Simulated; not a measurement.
A structure of (SrO)11/(BaO)3 rock salt (001) superlattice on BaO off equilibrium:

```yaml
crystal:
  lattice:
    - [3.94120, 0.00000, 0.00000]
    - [0.00000, 3.94120, 0.00000]
    - [0.00000, 0.00000, 35.20731]
  atoms:
    - { symbol: Sr, position: [0.00000, 0.00000, 0.00000] }
    - { symbol: O, position: [0.50000, 0.50000, 0.00000] }
    - { symbol: Sr, position: [0.50000, 0.50000, 0.06932] }
    - { symbol: O, position: [0.00000, 0.00000, 0.06932] }
    - { symbol: Sr, position: [0.00000, 0.00000, 0.13864] }
    - { symbol: O, position: [0.50000, 0.50000, 0.13864] }
    - { symbol: Sr, position: [0.50000, 0.50000, 0.20796] }
    - { symbol: O, position: [0.00000, 0.00000, 0.20796] }
    - { symbol: Sr, position: [0.00000, 0.00000, 0.27728] }
    - { symbol: O, position: [0.50000, 0.50000, 0.27728] }
    - { symbol: Sr, position: [0.50000, 0.50000, 0.34661] }
    - { symbol: O, position: [0.00000, 0.00000, 0.34661] }
    - { symbol: Sr, position: [0.00000, 0.00000, 0.41593] }
    - { symbol: O, position: [0.50000, 0.50000, 0.41593] }
    - { symbol: Sr, position: [0.50000, 0.50000, 0.48525] }
    - { symbol: O, position: [0.00000, 0.00000, 0.48525] }
    - { symbol: Sr, position: [0.00000, 0.00000, 0.55457] }
    - { symbol: O, position: [0.50000, 0.50000, 0.55457] }
    - { symbol: Sr, position: [0.50000, 0.50000, 0.62389] }
    - { symbol: O, position: [0.00000, 0.00000, 0.62389] }
    - { symbol: Sr, position: [0.00000, 0.00000, 0.69321] }
    - { symbol: O, position: [0.50000, 0.50000, 0.69321] }
    - { symbol: Ba, position: [0.50000, 0.50000, 0.76745] }
    - { symbol: O, position: [0.00000, 0.00000, 0.76745] }
    - { symbol: Ba, position: [0.00000, 0.00000, 0.84661] }
    - { symbol: O, position: [0.50000, 0.50000, 0.84661] }
    - { symbol: Ba, position: [0.50000, 0.50000, 0.92576] }
    - { symbol: O, position: [0.00000, 0.00000, 0.92576] }
```

Calculation: PBE (plane waves to 420 eV, PAW). Spin–orbit coupling is left out. Its k-point mesh 6×6×1, Fermi–Dirac width 0.01 eV.

Task: What forces act on the atoms (eV/Å, in the order given), and what is the pressure?

Result: 
```
atom     Fx     Fy      Fz
----  -----  -----  ------
Sr1   0.000  0.000  -0.422
O2    0.000  0.000   0.134
Sr3   0.000  0.000  -0.034
O4    0.000  0.000  -0.094
Sr5   0.000  0.000   0.001
O6    0.000  0.000   0.013
Sr7   0.000  0.000   0.000
O8    0.000  0.000  -0.002
Sr9   0.000  0.000   0.000
O10   0.000  0.000   0.000
Sr11  0.000  0.000   0.000
O12   0.000  0.000   0.000
Sr13  0.000  0.000   0.000
O14   0.000  0.000   0.000
Sr15  0.000  0.000   0.000
O16   0.000  0.000   0.002
Sr17  0.000  0.000  -0.001
O18   0.000  0.000  -0.013
Sr19  0.000  0.000   0.034
O20   0.000  0.000   0.094
Sr21  0.000  0.000   0.422
O22   0.000  0.000  -0.134
Ba23  0.000  0.000   0.367
O24   0.000  0.000  -0.257
Ba25  0.000  0.000   0.000
O26   0.000  0.000   0.000
Ba27  0.000  0.000  -0.367
O28   0.000  0.000   0.257
```

Pressure: -2.09 GPa.
